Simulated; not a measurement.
Rock-salt TbN, treated with PBE-D3(BJ) (plane waves, PAW).

Settings: plane-wave cutoff 500 eV, spin-polarised with parallel moments, scalar-relativistic PAW data made under PBE.

Computed at the level's own relaxed cell.

### Question
Predict the volume per atom and equilibrium lattice constant a.

### Answer

* **volume per atom**: 14.30 Å³/atom
* **equilibrium lattice constant a**: 4.855 Å

Measured, for comparison: equilibrium volume per atom 14.90 Å³/atom (temperature not stated, no zero-point or thermal correction; as tabulated in Natali et al. (2013), arXiv:1208.2410). Computed (rounded) less measured: equilibrium volume per atom -4.0 %.

Note: the magnetic order was assumed, not searched for or taken from measurement; the 4f shell is treated without U or exact exchange, so its levels and filling can be wrong.

Spin–orbit coupling is not included.

Computing time: roughly 70 core-seconds.
